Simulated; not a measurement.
The starting structures come from a database of crystals and need not be the phases stable at ambient conditions.

 Where the default PAW files enter, the runs use the earlier of the program's two default sets.

Crystal: SnF₄ (I4/mmm, not sure to be the ambient phase, 5 atoms a cell, 14.0 Å³ an atom, -5 GPa at this level); both levels run on this one cell.

Complex bands along the normal of (001) by the program (plane waves, PAW, no spin-orbit coupling). r2SCAN gives a gap of 3.97 eV and a slowest mid-gap decay of 0.452 1/Å.

What does PBE give on the same cell, and what does that do to the current through 2 nm?

Gap 3.23 eV, κ = 0.414 1/Å. The mid-gap transmission through 2 nm changes by exp(2 × 20 × (0.452 − 0.414)) = a factor of 4.6 against r2SCAN.

The program is an electronic-structure code.
